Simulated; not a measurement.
Structure of amorphous Hf$_{40}$O$_{80}$ (periodic cell):

```
HfO2
1.0
   11.43344    -0.01057     0.29897
   -0.01057    11.42462     0.08935
    0.29897     0.08935    11.99029
Hf O
40 80
Direct
  0.88316   0.77335   0.35295
  0.02390   0.30609   0.84766
  0.65776   0.94972   0.40934
  0.32453   0.98981   0.78177
  0.38688   0.15688   0.44956
  0.70108   0.90388   0.11035
  0.95854   0.64532   0.78271
  0.45312   0.65009   0.19708
  0.09964   0.45650   0.30711
  0.21093   0.21197   0.64770
  0.37839   0.42830   0.36694
  0.84715   0.20771   0.66089
  0.13087   0.94373   0.50614
  0.55705   0.09269   0.64045
  0.17942   0.08164   0.99127
  0.42340   0.78786   0.54843
  0.98564   0.81892   0.04714
  0.87465   0.14926   0.06848
  0.53379   0.12899   0.96906
  0.59657   0.60725   0.43263
  0.82180   0.89970   0.64891
  0.40418   0.98884   0.17299
  0.26279   0.71833   0.96027
  0.77191   0.47405   0.23610
  0.25331   0.52051   0.70040
  0.46748   0.50490   0.88485
  0.17184   0.83145   0.24995
  0.55482   0.85370   0.85271
  0.67491   0.63000   0.71001
  0.03022   0.99733   0.77635
  0.56051   0.38072   0.62473
  0.00115   0.48945   0.03713
  0.60279   0.18255   0.23355
  0.69910   0.65915   0.00182
  0.16567   0.65758   0.47413
  0.86636   0.50293   0.52052
  0.86393   0.22538   0.35362
  0.27119   0.37437   0.09811
  0.74953   0.39978   0.91927
  0.15476   0.15493   0.26936
  0.62606   0.45964   0.77925
  0.16296   0.77366   0.08935
  0.16549   0.36375   0.72875
  0.42785   0.61948   0.36725
  0.82668   0.74441   0.08481
  0.36894   0.12408   0.67193
  0.95208   0.14292   0.21054
  0.52063   0.23179   0.54328
  0.22150   0.49005   0.43050
  0.68115   0.81334   0.72568
  0.18740   0.93675   0.69083
  0.60190   0.50531   0.99096
  0.54593   0.67480   0.84831
  0.28790   0.58980   0.84352
  0.21995   0.99263   0.13776
  0.03301   0.66275   0.95438
  0.94456   0.82478   0.78147
  0.24557   0.32576   0.27597
  0.11286   0.98928   0.34068
  0.01264   0.55688   0.43289
  0.46627   0.16440   0.12263
  0.47904   0.26551   0.33258
  0.41661   0.43739   0.71938
  0.30549   0.30189   0.52139
  0.26378   0.82653   0.47236
  0.38919   0.47721   0.19969
  0.87630   0.96574   0.05327
  0.66673   0.23335   0.67970
  0.44325   0.88776   0.68186
  0.30893   0.64355   0.58524
  0.02991   0.17939   0.70130
  0.20630   0.10622   0.50739
  0.80576   0.85638   0.47965
  0.55873   0.99477   0.25553
  0.09496   0.60741   0.67079
  0.54168   0.66547   0.60046
  0.71303   0.11712   0.34999
  0.73809   0.30100   0.20958
  0.63965   0.26739   0.94501
  0.12607   0.37664   0.97011
  0.18813   0.11409   0.81428
  0.50868   0.45261   0.47703
  0.04014   0.28744   0.34161
  0.69398   0.00547   0.57740
  0.56168   0.79371   0.42872
  0.69751   0.09700   0.08829
  0.38318   0.63553   0.03540
  0.32453   0.08926   0.30306
  0.81380   0.39286   0.38981
  0.38607   0.37682   0.96905
  0.36289   0.81808   0.21441
  0.68807   0.50737   0.56878
  0.78255   0.61482   0.85093
  0.61458   0.55154   0.26158
  0.88077   0.16199   0.50029
  0.09888   0.92741   0.93169
  0.52727   0.95581   0.03287
  0.89741   0.32433   0.01649
  0.36178   0.84605   0.89028
  0.69271   0.83719   0.94645
  0.84800   0.04095   0.74816
  0.18537   0.66725   0.30523
  0.80229   0.51429   0.05993
  0.54173   0.03677   0.81234
  0.99431   0.81938   0.21793
  0.04050   0.79127   0.44165
  0.15160   0.49694   0.13938
  0.75825   0.87388   0.27392
  0.90483   0.37292   0.61142
  0.35220   0.08650   0.93992
  0.98930   0.95511   0.60459
  0.49075   0.01457   0.48738
  0.78396   0.62508   0.37873
  0.85029   0.64312   0.64178
  0.18573   0.21134   0.10816
  0.59208   0.74051   0.12641
  0.00965   0.14159   0.94318
  0.94944   0.49549   0.21331
  0.84884   0.28951   0.81494
  0.96091   0.47747   0.86071
```

Methods: PBE, scalar-relativistic without spin-orbit coupling; r2SCAN, scalar-relativistic without spin-orbit coupling. Neutral PBE cell, which sets geometry, pressure and energy: sampling: a 2×2×2 Γ-centred mesh; Fermi-Dirac width 0.02 eV; no spin polarisation.

The cell was made by melting and quenching with the CHGNet potential and then relaxed with DFT. O atoms were pushed apart under 1.9 Å during the dynamics, to hinder bonds among them. The hot cell started wider than the set density and was brought back towards it in steps. It is the lowest in DFT energy of 8 quenches. It is a model cell: composition and starting density were chosen by hand, and all elements were melted together. No dispersion term was used. Its density started from a set value of 8.93 and ended at 8.93 g/cm³. Cooling (nominally 480 K/ps over its main leg) ran many orders faster than in experiment, which tends to leave more defects and strain. A cell of this size samples the disorder only roughly. The volume was held where the preparation left it and the shape relaxed.

**Question.** Give the pressure, the energy against reference phases and the spacing of the highest filled and lowest empty levels.

**Answer.** 
The pressure on a 2×2×2 Γ-centred mesh comes out as -2.33 GPa and the largest force and stress component on that mesh (the relaxation ran on the zone centre alone) comes out as 0.03 eV/Å and 2.4 GPa. The energy relative to HfO2 (P2_1/c) (lowest mix at this level among the phases computed, not always the ambient ones) is 0.180 eV/atom. The level gap on a 2×2×2 Γ-centred mesh (PBE) comes out as 3.78 eV, the level gap at the zone centre (PBE) is 3.84 eV and the level gap at the zone centre (r2SCAN) comes out as 4.31 eV. The distance between the nearest levels spread over more than a fifth of the atoms or a third of the atoms of their main element (six at least) (PBE, zone centre) is 4.08 eV.

**Question.** At PBE and the zone centre, how localised are the states just below and above the Fermi level (participation number: the atoms over which a state spreads)?

**Answer.** The highest filled state is spread over 9.5 atoms' worth, largest on O64, with weights by element (charge in smoothed Voronoi cells) O 0.94, Hf 0.06. The lowest empty state is spread over 23.7 atoms' worth, largest on Hf4, with weights by element (charge in smoothed Voronoi cells) Hf 0.55, O 0.45.

At PBE the levels at the filled edge of the gap are localised (band-tail or defect states).

Bonds are counted up to Hf-Hf 3.34 Å, Hf-O 2.78 Å, O-O 1.58 Å. Two cations that share two anions don't count as bonded, nor two that share one unless they lie closer than Hf-Hf 3.25 Å.
